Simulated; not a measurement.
System: antifluorite Be2C. Method: r²SCAN (PAW).

Numerical settings: plane-wave cutoff 600 eV, 14×14×14 k mesh, scalar-relativistic PAW data made under PBE.

Computed at the level's own relaxed cell.

Problem. Estimate the elastic constant C12, Young modulus, Poisson ratio, elastic constant C11 and elastic constant C44 that the calculation returns.

Solution. 
elastic constant C12: 7.42 GPa
Young modulus: 523 GPa
Poisson ratio: 0.078
elastic constant C11: 606 GPa
elastic constant C44: 211 GPa

Elastic constants are with the ions relaxed.

Computed values are for the static lattice.
